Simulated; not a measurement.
Output of an unnamed-code run (abridged):

```
WARN the atoms were moved onto the symmetric positions of the space group found under crystal.symmetry.tolerance 1.0e-5 (fractional …
WARN basis.ecutwfc = 420 eV, the default
WARN dft: RAYON_NUM_THREADS=1 ignored (pool sized by the plan → 1); use --threads N
Pseudopotentials: kind: paw
Pseudopotential: Zr, paw, valence charge 12
Pseudopotential: S, paw, valence charge 6
Crystal: 6 atoms, lattice volume = 217.285 Å³
Basis set: ecut = 420 eV, 4191 PW (Γ), exchange–correlation on 50×50×256 points (8 copies of the dense FFT grid, shifted against one another)
Bands: 30, of which v1, the nominal top of the filled ones, is band 24 counted from 1 (23 counted from 0)
Symmetry: 12 space group operations
Space group: P-3m1 (ITA 164), of the structure as read, at distance tolerance 6.0e-5 Å
k-points: 5 of 25
Initial density: superposition of atomic densities (neutral atoms: chi_scale 0, normalization atom), corrected by the library's trained network
Initial wavefunctions: pseudopotential atomic-orbital guess
Eigensolver: davidson
Functional: x = pbe(κ = 0.804, μ = 0.2195149727645171), c = pbe(β = 0.06672455060314922)
SCF iter   1: F=—  HF=-11985.198115 eV  |F-HF|=—  |Δ(HF+E_count)|=         —  Δρ=1.28e-3  dr2=2.63e-2  ethr=1.77e-3  ⟨swp⟩=6.0  Hψ=678  notcnv=0
all-band conjugate gradients solve this SCF's bands
preconditioner: auto → Resta (q_TF=auto, 2.121 Å⁻¹)
SCF iter   2: F=—  HF=-11985.197345 eV  |F-HF|=—  |Δ(HF+E_count)|=   7.70e-4  Δρ=7.42e-4  dr2=2.05e-3  ethr=5.48e-5  ⟨swp⟩=2.2  Hψ=254  notcnv=0  defer=1
SCF iter   3: F=—  HF=-11985.197471 eV  |F-HF|=—  |Δ(HF+E_count)|=   1.26e-4  Δρ=3.46e-4  dr2=5.29e-4  ethr=4.28e-6  ⟨swp⟩=2.2  Hψ=210  notcnv=0  defer=1
SCF iter   4: F=—  HF=-11985.197795 eV  |F-HF|=—  |Δ(HF+E_count)|=   3.24e-4  Δρ=1.11e-4  dr2=8.10e-5  ethr=1.10e-6  ⟨swp⟩=2.0  Hψ=197  notcnv=0  defer=1
SCF iter   5: F=—  HF=-11985.198105 eV  |F-HF|=—  |Δ(HF+E_count)|=   3.09e-4  Δρ=3.84e-5  dr2=1.43e-5  ethr=1.69e-7  ⟨swp⟩=2.0  Hψ=216  notcnv=0  defer=1
SCF iter   6: F=—  HF=-11985.198101 eV  |F-HF|=—  |Δ(HF+E_count)|=   3.46e-6  Δρ=2.07e-5  dr2=2.24e-6  ethr=2.98e-8  ⟨swp⟩=2.0  Hψ=204  notcnv=0  defer=1
SCF iter   7: F=—  HF=-11985.198101 eV  |F-HF|=—  |Δ(HF+E_count)|=   4.38e-7  Δρ=7.13e-6  dr2=2.11e-7  ethr=4.67e-9  ⟨swp⟩=2.0  Hψ=207  notcnv=0  defer=1
SCF iter   8: F=-11985.198101 eV  HF=-11985.198101 eV  |F-HF|=4.38e-9  |Δ(HF+E_count)|=   1.63e-8  Δρ=1.53e-6  dr2=7.12e-9  ethr=2.08e-10  ⟨swp⟩=10.6  Hψ=670  notcnv=0
SCF 1 converged in 8 iterations: F = -11985.198101 eV  dr2 = 7.12e-9
SCF converged after 8 iterations
Free energy (F): -11985.198101 eV
Harris-Foulkes:  -11985.198101 eV  (|F-HF|=4.38e-9)
Internal energy: -11985.198101 eV  (E = F + TS)
E sigma→0 (E₀):  -11985.198101 eV
Fermi energy:    2.539567 eV
--- Per-component energies (eV) ---
  E_band       = -569.177402
  E_kinetic    = 1093.360403
  E_local      = -12402.493569  (includes V_loc(G=0)·N_el)
  E_nonlocal   = 269.057433
  E_hartree    = 5691.540697
  E_xc         = -713.689512
  E_vxc        = -733.831308  (∫ρ·V_xc dr)
  E_paw        = -8307.628591  (= ΣΔE_a)
  E_vpaw       = -178.353848  (= ΣTr[D̂ρ^β])
  E_aug_tail   = 0.000054  (compensation charges beyond the density's cutoff)
  E_ewald      = 2384.654984
  E_smearing   = -0.000000  (= −TS)
  E_closure    = 0.000000  (closes the sum)
  Σ components = -11985.198101   (vs F -11985.198101, Δ=0.00e0)
--- Forces (eV/Å), atoms counted from 1 ---
  atom   1  Zr    -0.00000000     0.00000000    -0.05005464
  atom   2  Zr     0.00000000    -0.00000000     0.05005464
  atom   3  S     -0.00000000     0.00000000    -0.06262718
  atom   4  S      0.00000000    -0.00000000    -0.04000076
  atom   5  S     -0.00000000     0.00000000     0.04000076
  atom   6  S      0.00000000    -0.00000000     0.06262718
  max |Σ_I F_I| component: 3.72e-17 eV/Å
--- Stress (GPa, compression-positive) ---
        1.004755       0.000000       0.000000
        0.000000       1.004755      -0.000000
        0.000000      -0.000000       0.606647
  P = ⅓ Tr σ = 0.8721 GPa (8.721 kbar)
  The stress holds the Pulay correction. Without it, at fixed plane waves, as pw.x and ABINIT print it: P = 0.8618 GPa
--- Band table (eV; the first three rows and the last of 5) ---
  k-point 0: bands = ["-46.9223", "-46.9223", "-24.9889", "-24.9885", "-24.8298", "-24.8298", "-24.8298", "-24.8298", "-10.5623", "-10.3996", "-9.4264", "-9.2056", "-2.1227", "-1.5207", "-0.6807", "-0.6807", "-0.6564", "-0.6564", "0.7047", "1.6498", [...]
  k-point 1: bands = ["-46.9156", "-46.9156", "-24.9688", "-24.9685", "-24.9231", "-24.9231", "-24.8499", "-24.8499", "-10.1857", "-10.0306", "-9.4478", "-9.2787", "-1.7284", "-1.2515", "-1.2172", "-0.8843", "-0.5024", "-0.4517", "0.1172", "0.2300", [...]
  k-point 2: bands = ["-46.9047", "-46.9047", "-25.0713", "-25.0713", "-24.9345", "-24.9343", "-24.8823", "-24.8823", "-9.6907", "-9.6036", "-9.2562", "-9.1699", "-2.1251", "-2.0061", "-1.2217", "-0.8415", "-0.4749", "-0.3848", "-0.3559", "-0.0762", [...]
  k-point 4: bands = ["-46.9013", "-46.9013", "-25.0628", "-25.0627", "-24.9469", "-24.9469", "-24.9247", "-24.9245", "-9.4932", "-9.4495", "-9.2049", "-9.1718", "-1.9065", "-1.8798", "-1.2750", "-1.1621", "-0.4299", "-0.3639", "-0.1529", "-0.0463", [...]
```

The structure:

```
CELL_PARAMETERS angstrom
      3.66000     0.00000     0.00000
     -1.83000     3.16965     0.00000
      0.00000     0.00000    18.73000
ATOMIC_POSITIONS crystal
  Zr 0.00000 0.00000 0.34463
  Zr 0.00000 0.00000 0.65537
  S  0.33333 0.66667 0.42232
  S  0.66667 0.33333 0.26695
  S  0.33333 0.66667 0.73305
  S  0.66667 0.33333 0.57768
```

What input produced this log?

Other spellings and defaults could give the same log, and not every line can be read from it. The input that was run (DFT, PBE, plane waves, default PAW files):

Unnamed-code input:
```yaml
crystal:
  lattice:
    - [3.66000000, 0.00000000, 0.00000000]
    - [-1.83000000, 3.16965300, 0.00000000]
    - [0.00000000, 0.00000000, 18.73000000]
  atoms:
    - { symbol: Zr, position_ang: [0.00000000, 0.00000000, 6.45499482] }
    - { symbol: Zr, position_ang: [0.00000000, 0.00000000, 12.27500518] }
    - { symbol: S, position_ang: [-0.00000183, 2.11310306, 7.90999741] }
    - { symbol: S, position_ang: [1.83000183, 1.05654994, 4.99999223] }
    - { symbol: S, position_ang: [-0.00000183, 2.11310306, 13.73000777] }
    - { symbol: S, position_ang: [1.83000183, 1.05654994, 10.82000259] }
kpoints:
  mp_grid: { grid: [5, 5, 1] }
hamiltonian:
  xc: pbe
  pseudopotentials: { kind: paw }
scf:
  occupations: { method: gaussian, width: 0.0073 Ry }
output:
  forces: true
  eigenvalues: true
  stress: true
```

The starting cell has typed, rounded lattice constants, without a prior relaxation at this level. The slab is cut from that crystal, and its faces are unrelaxed. Spin polarisation is off, though cut faces can carry moments; a gap of a slab can lie between surface states. Another mesh or the band path of this cell gives a smaller gap, so this value is not converged in the mesh.

The unnamed code is an electronic-structure program.
